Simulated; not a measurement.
Most stable of the computed structures of the (111)A surface of zinc-blende CdTe (Cd plane on top) against the chemical potentials. Δμ(H) counts from half an H2 molecule at 0 K; Δμ(Cd) runs from -0.93 eV (Te-rich) to 0 (Cd-rich), a span set by the bulk's formation energy. Candidates: 2x2 Cd adatom at H3; 2x2 Cd adatom at T4 (1 Cd–Te bonds broke); 2x2 Te adatom at T4 (1 Te–Te bonds broke); 2x2 Te adatom at H3; relaxed from the ideal Cd-terminated 1x1 (like top atoms buckled by 1.2 Å); 2x2 Cd vacancy; 2x2 Te adatom at T1 [spin, 0.4 μB a cell]; 2x2 with 2 H on 4 top atoms; 2x2 with 1 H on 4 top atoms [spin start, no net moment]; Te trimer, 2x2 (1 Te–Te bonds broke); Cd trimer, 2x2; 2x2 with 3 H on 4 top atoms [spin start, no net moment]; H on every top atom. Reservoirs: Cd: hcp Cd, Te: trigonal Te. These are constructed structures in small cells; real faces may alloy, dewet or reconstruct in larger ones, and not all known structures of the face are among them. Slabs of about 16 Å with all that they carry, Fermi-Dirac smearing of 0.025 eV. Bottom of the slabs: H caps. Relaxed from the named starts with such symmetry as they have, on meshes of like density; energies extrapolated to zero smearing; no spin-orbit coupling, no U. Spin-polarised runs, if any, are marked in brackets, and their order is one that fits the cell; the others ran without spin.

Level of theory: PBE (plane waves to 420 eV, PAW).

| Δμ(H) (eV) | Δμ(Cd) = -0.93 eV | Δμ(Cd) = -0.70 eV | Δμ(Cd) = -0.46 eV | Δμ(Cd) = -0.23 eV | Δμ(Cd) = 0.00 eV |
|---|---|---|---|---|---|
| -2.0 | 2x2 Cd vacancy | 2x2 Cd vacancy | 2x2 Cd vacancy | 2x2 Cd vacancy | 2x2 Cd vacancy |
| -1.5 | 2x2 Cd vacancy | 2x2 Cd vacancy | 2x2 Cd vacancy | 2x2 Cd vacancy | 2x2 Cd vacancy |
| -1.0 | 2x2 Cd vacancy | 2x2 Cd vacancy | 2x2 Cd vacancy | 2x2 Cd vacancy | 2x2 Cd vacancy |
| -0.5 | 2x2 Cd vacancy | 2x2 Cd vacancy | 2x2 Cd vacancy | 2x2 Cd vacancy | 2x2 Cd vacancy |
| 0.0 | 2x2 Cd vacancy | 2x2 Cd vacancy | 2x2 Cd vacancy | 2x2 Cd vacancy | 2x2 Cd vacancy |

Of these candidates, the 2x2 Cd vacancy is the most stable at every point of the table.
